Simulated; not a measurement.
# ZrSe2, element substitutions

Consider ZrSe$_{2}$ in the CdI2 type structure (space group P-3m1, No. 164; a = 3.735 Å, c = 6.032 Å; layered, stacked along the Cartesian z axis).

Each row replaces one element on all its sites; cell and atoms are relaxed.

Computed with PBE-D3(BJ), PAW, 420 eV (without spin-orbit coupling).

### Question
Only one of these has a band gap at this level of theory. Which?
A) Se → Pt
B) Se → O
C) Se → As

### Answer
B, Se → O. Computed: Se → Pt: zero; Se → As: zero; Se → O: 3.97 eV

With Pt present, leaving out spin-orbit coupling can change the band edges. Whether these cells are dynamically stable was not tested. As relaxed here, ZrPt2, ZrAs2 and ZrO2 are hypothetical phases, not in the database extracts checked. The final runs are not spin-polarised. ZrAs2 has a high density of states at the Fermi level and may be magnetic at this level. Gaps under 0.05 eV, about the width of the smearing, are given as zero. ZrSe2 itself has a gap of only 0.02 eV here, so zero by that rule; it may open at a better level of theory.
